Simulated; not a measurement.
Periodic model of alpha-Al2O3(0001), fully hydroxylated, 3 oxygen layers (cell 8.3 x 8.3 Å; k mesh 1x1x1). Geometries come from PBE-D3(BJ) (plane waves to 420 eV, PAW). The slab states were run without spin polarisation. No spin-orbit coupling. Energies are electronic; tops by NEB or saddle search, between local minima that need not be the lowest, on an unconverged cell and mesh. The program's default check of the saddle order raised no doubt, which doesn't prove first order.

The reaction: the surface fragment of TMI exchanges a second ligand with a neighbouring O-H group, starting from the surface left by an earlier step (TMI exchanges a ligand with a surface O-H group and alkane forms), after CH4 has left.

The other functionals are single points on the PBE-D3(BJ) start, top and end, without a dispersion term unless named (r2SCAN at 500 eV).

| functional | barrier (eV) | reaction energy (eV) |
|---|---|---|
| PBE-D3(BJ) | 1.55 | 0.29 |
| PBE | 1.53 | 0.19 |
| RPBE | 1.57 | 0.06 |
| PBEsol | (withheld) | (withheld) |
| LDA | 1.40 | 0.41 |
| r2SCAN | 1.61 | 0.29 |
| PBE-D3(BJ), denser k mesh | 1.62 | 0.37 |
| PBE, unshifted mesh | 1.53 | 0.19 |
| HSE06, unshifted mesh | (withheld) | 0.26 |

Problem. Fill in the missing entries.

Solution. 
- PBEsol, barrier (eV): 1.43
- PBEsol, reaction energy (eV): 0.28
- HSE06, unshifted mesh, barrier (eV): 1.67

Here TMI is trimethylindium. On a denser k mesh the barrier rises by 0.07 eV.
